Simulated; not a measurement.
```
InSb
1.0
    0.04023     3.28862     3.28862
    3.28862     0.04023     3.28862
    3.28862     3.28862     0.04023
In Sb
1 1
Direct
  0.00100   0.00100   0.00100
  0.24900   0.24900   0.24900
```

Method: PBEsol, rigid bands (plane waves, PAW, scalar-relativistic). Condition of this run: uniaxial stress along [111] of -1 GPa (compression positive) (the target of the relaxation). Geometry: cell and atoms relaxed with PBEsol, then loaded as said.

**Question.** Is this a good metal at this level?

**Answer.** No. No gap shows, but r2SCAN opens one on the same cell, so the missing gap may be the functional's error (that test had no spin-orbit coupling). N(E_F) = 0.0048 states/eV a cell at 300 K and the Drude plasma energy along each Cartesian axis is 0.194 eV, far under that of a simple or noble metal.

Spin-orbit coupling is left out; it can open or close a small gap.
